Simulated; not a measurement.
**P (model structure, started from the lonsdaleite type, P6₃/mmc, No. 194, 4 atoms in the cell): band gap by level of theory**

The structure did not stay a tetrahedral network: it relaxed to separate buckled layers, in which each atom has three near neighbours, as in blue phosphorus. The gaps are those of this layered form.

No measured value is used here.

| level (code) | value (eV) | cell (Å³/atom) |
|---|---|---|
| LDA | 1.36 (indirect) | 26.00 |
| PBEsol | 1.42 (indirect) | 26.00 |
| r²SCAN+rVV10 | 1.26 (indirect) | 24.61 |
| G0W0@PBEsol | 2.34 (indirect) | 25.86 |
| G0W0@PBEsol+SOC | 2.34 | 25.86 |

Computed values are for a static lattice.  LDA, PBEsol: the gap is read on the k mesh or supercell of the run alone and can be too large. G0W0@PBEsol, G0W0@PBEsol+SOC: the correction to the complete basis was taken at k points off the band edges. G0W0@PBEsol+SOC: spin–orbit coupling enters as the shift of the gap found with a semilocal functional. Values are at the PBEsol cell; r²SCAN+rVV10 at the level's own equilibrium cell. Cutoffs and k meshes differ between the levels. The program's density-functional and Hartree–Fock values are scalar-relativistic unless marked +SOC, with PAW data made under PBE.

A model structure was made by putting elements into a prototype or built by hand; it is no filed structure, need not be a known phase, and can be a saddle point held by its symmetry.

The program is a code for electronic structure.
